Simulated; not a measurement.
```yaml
crystal:
  lattice:
    - [10.65995, 0.00000, 0.00000]
    - [-5.32997, 9.23179, 0.00000]
    - [0.00000, 0.00000, 29.70000]
  atoms:
    - { symbol: Se, position: [0.33333, 0.66667, 0.30141] }
    - { symbol: Se, position: [0.19035, 0.95237, 0.30146] }
    - { symbol: Se, position: [0.47635, 0.38158, 0.30216] }
    - { symbol: Se, position: [0.76202, 0.80965, 0.30146] }
    - { symbol: Se, position: [0.61842, 0.09477, 0.30216] }
    - { symbol: Se, position: [0.90523, 0.52365, 0.30216] }
    - { symbol: Se, position: [0.04763, 0.23798, 0.30146] }
    - { symbol: In, position: [0.37950, 0.90363, 0.34533] }
    - { symbol: In, position: [0.23757, 0.19000, 0.34521] }
    - { symbol: In, position: [0.52413, 0.62050, 0.34533] }
    - { symbol: In, position: [0.81000, 0.04756, 0.34521] }
    - { symbol: In, position: [0.66667, 0.33333, 0.34552] }
    - { symbol: In, position: [0.95244, 0.76243, 0.34521] }
    - { symbol: In, position: [0.09637, 0.47587, 0.34533] }
    - { symbol: In, position: [0.37836, 0.90275, 0.43945] }
    - { symbol: In, position: [0.23703, 0.18973, 0.43930] }
    - { symbol: In, position: [0.52440, 0.62164, 0.43945] }
    - { symbol: In, position: [0.81027, 0.04731, 0.43930] }
    - { symbol: In, position: [0.66667, 0.33333, 0.43953] }
    - { symbol: In, position: [0.95269, 0.76297, 0.43930] }
    - { symbol: In, position: [0.09725, 0.47560, 0.43945] }
    - { symbol: Se, position: [0.33333, 0.66667, 0.48370] }
    - { symbol: Se, position: [0.18970, 0.95248, 0.48327] }
    - { symbol: Se, position: [0.47567, 0.38244, 0.48211] }
    - { symbol: Se, position: [0.76278, 0.81030, 0.48327] }
    - { symbol: Se, position: [0.61756, 0.09323, 0.48211] }
    - { symbol: Se, position: [0.90677, 0.52433, 0.48211] }
    - { symbol: Se, position: [0.04752, 0.23722, 0.48327] }
    - { symbol: S, position: [0.83167, 0.49901, 0.59270] }
    - { symbol: S, position: [0.99948, 0.83261, 0.59129] }
    - { symbol: S, position: [0.83313, 0.00052, 0.59129] }
    - { symbol: S, position: [0.99874, 0.33394, 0.59180] }
    - { symbol: S, position: [0.16591, 0.66668, 0.59141] }
    - { symbol: S, position: [0.16739, 0.16687, 0.59129] }
    - { symbol: S, position: [0.33332, 0.49923, 0.59141] }
    - { symbol: S, position: [0.50077, 0.83409, 0.59141] }
    - { symbol: S, position: [0.33520, 0.00126, 0.59180] }
    - { symbol: S, position: [0.50099, 0.33266, 0.59270] }
    - { symbol: S, position: [0.66606, 0.66480, 0.59180] }
    - { symbol: S, position: [0.66734, 0.16833, 0.59270] }
    - { symbol: Mo, position: [0.83354, 0.33369, 0.64625] }
    - { symbol: Mo, position: [0.99978, 0.66670, 0.64541] }
    - { symbol: Mo, position: [0.83311, 0.83334, 0.64496] }
    - { symbol: Mo, position: [0.00023, 0.16689, 0.64496] }
    - { symbol: Mo, position: [0.16677, 0.50016, 0.64507] }
    - { symbol: Mo, position: [0.16666, 0.99977, 0.64496] }
    - { symbol: Mo, position: [0.33330, 0.33308, 0.64541] }
    - { symbol: Mo, position: [0.49984, 0.66661, 0.64507] }
    - { symbol: Mo, position: [0.33339, 0.83323, 0.64507] }
    - { symbol: Mo, position: [0.50015, 0.16646, 0.64625] }
    - { symbol: Mo, position: [0.66631, 0.49985, 0.64625] }
    - { symbol: Mo, position: [0.66692, 0.00022, 0.64541] }
    - { symbol: S, position: [0.83411, 0.50108, 0.69976] }
    - { symbol: S, position: [0.99981, 0.83383, 0.69873] }
    - { symbol: S, position: [0.83402, 0.00019, 0.69873] }
    - { symbol: S, position: [0.00151, 0.33344, 0.69910] }
    - { symbol: S, position: [0.16698, 0.66672, 0.69881] }
    - { symbol: S, position: [0.16617, 0.16598, 0.69873] }
    - { symbol: S, position: [0.33328, 0.50026, 0.69881] }
    - { symbol: S, position: [0.49974, 0.83302, 0.69881] }
    - { symbol: S, position: [0.33192, 0.99849, 0.69910] }
    - { symbol: S, position: [0.49892, 0.33303, 0.69976] }
    - { symbol: S, position: [0.66656, 0.66808, 0.69910] }
    - { symbol: S, position: [0.66697, 0.16589, 0.69976] }
```

These are PBE+D3(BJ) (plane waves to 420 eV, PAW) values and carry that method's errors. Spin–orbit coupling is left out; the runs are not spin-polarised; PBE gaps are too small against experiment. Its k-point mesh 3×3×1, Fermi–Dirac width 0.01 eV. A dipole correction is on.

Task: Name the layers and their stacking, and give its binding, gap and band alignment.

Result: MoS2 (√12×√12) on InSe (√7×√7), twisted by 190.9° (MoS2 trigonal-prismatic (1H); layers strained to one cell).
- step of the vacuum level across the stack (top less bottom): -0.02 eV
- in-plane strain of MoS2 against the same sheet relaxed alone: -2.4 %
- interaction energy of the frozen layers: -20.9 meV/Å²
- interaction energy without the D3 term at this geometry: +4.5 meV/Å²
- PBE gap over the mesh and listed points off it: 1.47 eV
- valence and conduction edges under the vacuum level of the lower face: 5.72 and 4.25 eV
- valence and conduction offsets, upper less lower, from the shift of the potential inside the sheets: +0.18 and +0.35 eV
- pair of offsets from the separate layers' vacuum levels: +0.16 and +0.34 eV
- alignment: type II (staggered) by these offsets of the unmixed layers' edges, which put the valence edge on MoS2 and the conduction edge on InSe
- in the stack itself the layers' valence states mix: the top valence state at Γ is a hybrid lying mostly on InSe, above the states that stay on MoS2, so the type II label does not describe where that state sits
